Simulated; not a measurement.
**A self-consistent single point of SrBrF (P1, 6 atoms in the cell) with the unnamed code**

Level of theory: LDA (PW92), PAW files made with PBE (plane waves; the unnamed code).

Input as run:

Unnamed-code input:
```yaml
# SrBrF
crystal:
  lattice:
    - [4.223930, 0.000000, 0.000000]
    - [0.000000, 4.223930, 0.000000]
    - [0.000000, 0.000000, 7.381590]
  atoms:
    - { symbol: Sr, position: [-0.014538, 0.498389, 0.810233] }
    - { symbol: Sr, position: [0.474006, -0.006416, 0.189369] }
    - { symbol: Br, position: [0.506593, -0.014075, 0.646349] }
    - { symbol: Br, position: [0.014181, 0.510988, 0.353868] }
    - { symbol: F, position: [0.513967, 0.504759, -0.004629] }
    - { symbol: F, position: [0.005791, 0.006356, 0.004811] }
kpoints:
  mp_grid: { grid: [4, 4, 2] }
hamiltonian:
  xc: lda
  pseudopotentials: { paw: { folder: ./paw }, kind: paw }
scf:
  occupations: { method: fixed }
output:
  forces: true
  eigenvalues: true
  stress: true
```

The program printed (abridged):

```
WARN basis.ecutwfc = 420 eV, the default
WARN dft: RAYON_NUM_THREADS=1 ignored (pool sized by the plan → 1); use --threads N
Pseudopotentials: kind: paw
Pseudopotential: Sr, paw, valence charge 10
Pseudopotential: Br, paw, valence charge 7
Pseudopotential: F, paw, valence charge 7
Crystal: 6 atoms, lattice volume = 131.699 Å³
Basis set: ecut = 420 eV, 2541 PW (Γ)
Bands: 30, of which v1, the nominal top of the filled ones, is band 24 counted from 1 (23 counted from 0)
Symmetry: 1 space group operations
Space group: P1 (ITA 1), of the structure as read, at distance tolerance 5.1e-5 Å
k-points: 20 of 32 (time reversal used)
PAW frozen core: Sr, regenerated for the run's functional, and the local potential with it
PAW frozen core: Br, regenerated for the run's functional, and the local potential with it
PAW frozen core: F, regenerated for the run's functional, and the local potential with it
Initial density: superposition of atomic densities (chi_scale 0.1, normalization cell, long waves kept (reshape's long-wave potential 0.21 eV rms))
Initial wavefunctions: pseudopotential atomic-orbital guess
Eigensolver: davidson
Functional: x = slater, c = lda
SCF iter   1: F=—  HF=-13886.232655 eV  |F-HF|=—  |Δ(HF+E_count)|=         —  Δρ=1.81e-1  dr2=4.35e1  ethr=3.10e-3  ⟨swp⟩=7.5  Hψ=3225  notcnv=0  defer=71
all-band conjugate gradients solve this SCF's bands
preconditioner: auto → Resta (q_TF=auto, 2.306 Å⁻¹)
SCF iter   2: F=—  HF=-13879.215146 eV  |F-HF|=—  |Δ(HF+E_count)|=    7.02e0  Δρ=1.01e-1  dr2=7.21e0  ethr=3.10e-3  ⟨swp⟩=5.0  Hψ=2095  notcnv=0  defer=70
SCF iter   3: F=—  HF=-13877.312618 eV  |F-HF|=—  |Δ(HF+E_count)|=    1.90e0  Δρ=2.33e-2  dr2=6.69e-1  ethr=3.10e-3  ⟨swp⟩=2.6  Hψ=1301  notcnv=0  defer=65
SCF iter   4: F=—  HF=-13877.129050 eV  |F-HF|=—  |Δ(HF+E_count)|=   1.84e-1  Δρ=9.95e-3  dr2=1.54e-1  ethr=1.39e-3  ⟨swp⟩=3.0  Hψ=1298  notcnv=0  defer=74
SCF iter   5: F=—  HF=-13877.082667 eV  |F-HF|=—  |Δ(HF+E_count)|=   4.64e-2  Δρ=1.18e-3  dr2=3.00e-3  ethr=3.21e-4  ⟨swp⟩=2.8  Hψ=879  notcnv=0  defer=80
SCF iter   6: F=—  HF=-13877.082350 eV  |F-HF|=—  |Δ(HF+E_count)|=   3.17e-4  Δρ=4.76e-4  dr2=2.98e-4  ethr=6.24e-6  ⟨swp⟩=3.0  Hψ=1318  notcnv=0  defer=80
SCF iter   7: F=—  HF=-13877.082288 eV  |F-HF|=—  |Δ(HF+E_count)|=   6.21e-5  Δρ=9.59e-5  dr2=1.08e-5  ethr=6.21e-7  ⟨swp⟩=2.0  Hψ=1005  notcnv=0  defer=80
SCF iter   8: F=—  HF=-13877.082288 eV  |F-HF|=—  |Δ(HF+E_count)|=   5.29e-7  Δρ=4.56e-5  dr2=3.31e-6  ethr=2.24e-8  ⟨swp⟩=2.0  Hψ=1032  notcnv=0  defer=80
SCF iter   9: F=—  HF=-13877.082288 eV  |F-HF|=—  |Δ(HF+E_count)|=   5.85e-7  Δρ=3.59e-5  dr2=1.40e-6  ethr=6.89e-9  ⟨swp⟩=2.0  Hψ=931  notcnv=0  defer=80
SCF iter  10: F=-13877.082287 eV  HF=-13877.082287 eV  |F-HF|=1.08e-8  |Δ(HF+E_count)|=   3.91e-7  Δρ=4.42e-6  dr2=2.48e-8  ethr=2.08e-10  ⟨swp⟩=16.6  Hψ=4958  notcnv=0
SCF 1 converged in 10 iterations: F = -13877.082287 eV  dr2 = 2.48e-8
SCF converged after 10 iterations
Free energy (F): -13877.082287 eV
Harris-Foulkes:  -13877.082287 eV  (|F-HF|=1.08e-8)
Internal energy: -13877.082287 eV  (E = F + TS)
E sigma→0 (E₀):  -13877.082287 eV
Fermi energy:    4.630451 eV
--- Per-component energies (eV) ---
  E_band       = -265.665813
  E_kinetic    = 1124.232654
  E_local      = -3264.838137  (includes V_loc(G=0)·N_el)
  E_nonlocal   = 759.218896
  E_hartree    = 1047.147007
  E_xc         = -890.391217
  E_vxc        = -729.311110  (∫ρ·V_xc dr)
  E_paw        = -10021.732108  (= ΣΔE_a)
  E_vpaw       = -249.269328  (= ΣTr[D̂ρ^β])
  E_aug_tail   = 0.001377  (compensation charges beyond the density's cutoff)
  E_ewald      = -2631.948556
  E_core_change = 1.227796  (= ΣΔE_core)
  E_smearing   = -0.000000  (= −TS)
  E_closure    = -0.000000  (closes the sum)
  Σ components = -13877.082287   (vs F -13877.082287, Δ=0.00e0)
--- Forces (eV/Å), atoms counted from 1 ---
  atom   1  Sr     0.27687724    -0.02526487     0.41419410
  atom   2  Sr     0.47623239     0.15848395    -0.41807254
  atom   3  Br    -0.07465865     0.16547314     0.04876606
  atom   4  Br    -0.20913021    -0.17371254    -0.02404119
  atom   5  F     -0.28985995    -0.06629053     0.13829646
  atom   6  F     -0.17944385    -0.05867907    -0.15914078
  max |Σ_I F_I| component: 1.70e-5 eV/Å
--- Stress (GPa, compression-positive) ---
       -3.929503       0.066933       0.140167
        0.066933      -4.066795      -0.063174
        0.140167      -0.063174      -3.925104
  P = ⅓ Tr σ = -3.9738 GPa (-39.738 kbar)
  The stress holds the Pulay correction. Without it, at fixed plane waves, as pw.x and ABINIT print it: P = -4.1469 GPa
--- Band table (eV; the first three rows and the last of 20) ---
  k-point 0: bands = ["-27.9099", "-27.8698", "-16.5391", "-16.2042", "-9.9915", "-9.9767", "-9.9497", "-9.9220", "-9.8716", "-9.8319", "-8.2711", "-7.9515", "1.0969", "1.1782", "1.1863", "1.4614", "2.1489", "2.1565", "2.9892", "3.5925", "3.6014", [...]
  k-point 1: bands = ["-27.9095", "-27.8703", "-16.5393", "-16.2042", "-10.0574", "-9.9852", "-9.9705", "-9.8976", "-9.8744", "-9.7521", "-8.2780", "-7.9410", "1.0053", "1.1784", "1.1920", "1.4564", "2.1297", "2.1308", "3.3520", "3.6668", "3.6815", [...]
  k-point 2: bands = ["-27.9001", "-27.8694", "-16.5135", "-16.2779", "-10.0878", "-10.0725", "-9.9372", "-9.9012", "-9.8906", "-9.7504", "-8.1573", "-7.8937", "1.1226", "1.2470", "1.3292", "1.4515", "1.9357", "2.0288", "3.1122", "3.2257", "3.6735", [...]
  k-point 19: bands = ["-27.8769", "-27.8603", "-16.4839", "-16.4631", "-10.0517", "-10.0335", "-10.0016", "-9.9951", "-9.7410", "-9.7349", "-8.0521", "-8.0436", "0.8589", "0.8668", "1.7431", "1.7540", "2.1903", "2.2090", "2.5925", "2.6029", [...]
```

The run converged in 10 iterations.

The starting cell comes from a database of computed structures (which also holds hypothetical and non-ambient phases and stackings), without a prior relaxation at this level. Its atoms were displaced at random from the sites of space group no. 129. With a pressure of about -4 GPa the cell is away from its equilibrium volume at this level. The unnamed code's pressure includes its estimate of the finite-basis (Pulay) stress.
